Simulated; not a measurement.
Subject: the formation energy of ZrS2 (CdI2 type, P-3m1) from the elements. Reaction: 2 S (Fddd) + Zr (hcp) → ZrS2 (CdI2 type). The sign is products less reactants. The value is per atom of the solid.

ZrS2 (CdI2 type, P-3m1), 3 atoms in the cell. Conventional cell: a = 3.6347 Å, b = 3.6347 Å, c = 5.7209 Å, α = 90.00°, β = 90.00°, γ = 120.00°.

Setting: static, neutral cells (PAW) whose structures rest at the PBE+D3(BJ) level. The program runs with its default PAW set. Other levels take these structures. The lattices are those relaxed with PBE+D3(BJ), so at other levels the solids can be strained, which adds to the spread. Larger cells are relaxed from a start prepared with the learned potential CHGNet, on a coarser mesh till forces fall under 0.03 eV/Å, which some starts already meet. A dispersion term (D3(BJ), or D4 for r2SCAN) was computed beside these levels and is taken off wherever the name lacks it.

Measured enthalpy at 298 K, from tabulated formation enthalpies: -1.96 eV/atom (as tabulated in Zhang and co-workers, 2018, doi:10.1038/s41524-018-0065-z). It holds thermal and zero-point parts that the computed values lack, which would shift all levels alike, taken here as about 0.04 eV/atom at most.

Task: Give the error of each level (LDA, PBEsol, r2SCAN) against measurement.

Result: 
```tsv
Method	computed (eV/atom)	computed less measured
r2SCAN	-1.79	0.17
LDA	-1.61	0.35
PBEsol	-1.58	0.38
```

r2SCAN comes closest here; PBEsol misses by 0.38 eV/atom. Every level misses by several times the thermal parts, so another phase or electronic state, or a fault of the measured row, is possible.
